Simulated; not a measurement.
rock salt SrO, (001) cell, strained to LiCl (held in plane at the lattice of LiCl): strain -0.87 and -0.87 % in plane, +0.53 % along the normal after relaxing.

```
CELL_PARAMETERS angstrom
      3.64160     0.00000     0.00000
      0.00000     3.64160     0.00000
      0.00000     0.00000     5.22260
ATOMIC_POSITIONS crystal
  Sr 0.00000 0.00000 0.00000
  O  0.50000 0.50000 0.00000
  Sr 0.50000 0.50000 0.50000
  O  0.00000 0.00000 0.50000
```

Methods: PBE (plane waves to 420 eV, PAW); HSE06 (plane waves to 420 eV, PAW). Geometries and values that name no level are of the first. Scalar-relativistic, without spin–orbit coupling; PBE gaps are too small against experiment. Its k-point mesh 9×9×6, Fermi–Dirac width 0.01 eV. HSE06 ran on meshes of its own (6×6×4); its edges and gaps are taken over the mesh and over extra points off it, mostly where PBE has its edges.

All levels ran on one geometry.

```
level   mesh    gap (eV)  valence edge over the mean potential (eV)  conduction edge (eV)
-----  -----  ----------  -----------------------------------------  --------------------
PBE    9×9×6        3.29                                       5.56                  8.85
HSE06  6×6×4  (withheld)                                 (withheld)            (withheld)
```

**Question.** What belongs in the gaps?

**Answer.** 
- HSE06, gap (eV): 4.77
- HSE06, valence edge over the mean potential (eV): 4.48
- HSE06, conduction edge (eV): 9.25
